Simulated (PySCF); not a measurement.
PySCF 2.14.0, PBE/def2-svp, df: Ga(Cl)2(Me)(HNMe2) (CNC.[CH3][Ga]([Cl])[Cl]), 17 atoms. The geometry is a generated start, not checked to be a minimum at this level.

```
Item                          Result
-------------------  ---------------
task                          energy
method                           pbe
basis                       def2-svp
two-electron scheme  density fitting
mol.max_memory               3000 MB
mf.max_cycle                     100
mf.conv_tol          1e-09 (default)
mf.grids.level           3 (default)
basis functions                  174
grid points                   213000
```

```xyz
17

Ga     1.1988     0.9383     0.2836
Cl     2.8697     0.3107    -0.8516
Cl     1.3642     0.5715     2.3578
C      0.2190     2.5858    -0.4070
H     -0.7052     2.7904     0.1338
H     -0.0086     2.4725    -1.4684
H      0.8620     3.4619    -0.3060
C     -1.3915    -0.7752     0.7483
N     -0.3371    -0.6863    -0.2557
C      0.2842    -1.9870    -0.4961
H     -2.1722    -1.4849     0.4542
H     -0.9522    -1.0992     1.6922
H     -1.8358     0.2097     0.8981
H     -0.7563    -0.3678    -1.1303
H     -0.4600    -2.7468    -0.7568
H      0.8111    -2.2966     0.4075
H      1.0097    -1.8971    -1.3037
```

With the defaults (mf.init_guess = minao, mf.DIIS = CDIIS, mf.diis = true, mf.diis_damp = 0, mf.diis_space = 8, mf.level_shift = 0) it converges in 13 Fock builds. One run each on 2 threads, 1 BLAS thread, with these changes:
- mf.init_guess = 1e
- mf.diis_space = 12
- mf.diis_space = 20
- mf.diis_damp = 0.3
- mf.init_guess = sap
- mf.level_shift = 1 Hartree
- mf.diis = false
- mf.DIIS = EDIIS
- mf.init_guess = huckel

Task: Name the settings that don't reach the solution of the defaults.

Result: No convergence: mf.init_guess = 1e; mf.DIIS = EDIIS; mf.diis = false (the run ends without SCF convergence in 100 cycles). The rest reach the solution of the defaults.

```json
[
 {"setting": "mf.diis_damp = 0.3", "Fock builds": "12", "end": "same solution"},
 {"setting": "the defaults", "Fock builds": "13", "end": "same solution"},
 {"setting": "mf.diis_space = 12", "Fock builds": "13", "end": "same solution"},
 {"setting": "mf.diis_space = 20", "Fock builds": "13", "end": "same solution"},
 {"setting": "mf.init_guess = huckel", "Fock builds": "18", "end": "same solution"},
 {"setting": "mf.init_guess = sap", "Fock builds": "23", "end": "same solution"},
 {"setting": "mf.level_shift = 1 Hartree", "Fock builds": "37", "end": "same solution"},
 {"setting": "mf.init_guess = 1e", "Fock builds": "101", "end": "no convergence"},
 {"setting": "mf.DIIS = EDIIS", "Fock builds": "101", "end": "no convergence"},
 {"setting": "mf.diis = false", "Fock builds": "101", "end": "no convergence"}
]
```
